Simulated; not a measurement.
The structure below was relaxed with r2SCAN+rVV10, spin-orbit coupling left out.

Space group P6₃/mmc (No. 194); a = b = 2.780 Å, c = 13.355 Å, α = β = 90.00°, γ = 120.00°

```csv
atom,site,symmetry,x,y,z
Mo,2c,-6m2,0.3333,0.6667,0.2500
Pd,4f,3m.,0.6667,0.3333,0.0871
```

**Question.** Write out a cell with all atoms.

**Answer.** 
```xyz
6
Lattice="2.7801 0.0000 0.0000 -1.3900 2.4076 0.0000 0.0000 0.0000 13.3552" Properties=species:S:1:pos:R:3 pbc="T T T"
Mo     0.0000     1.6051     3.3388
Mo     1.3900     0.8025    10.0164
Pd     0.0000     1.6051     7.8412
Pd     1.3900     0.8025     1.1636
Pd     1.3900     0.8025     5.5140
Pd     0.0000     1.6051    12.1916
```
This is the conventional cell.

Stability against distortions was not tested. The final runs are not spin-polarised. The cell was made from MoS2 by this change: S → Pd; the result is a hypothetical phase, not in the database extracts checked. MoPd2 changed shape or symmetry markedly on relaxing and may have left the parent's structure type.
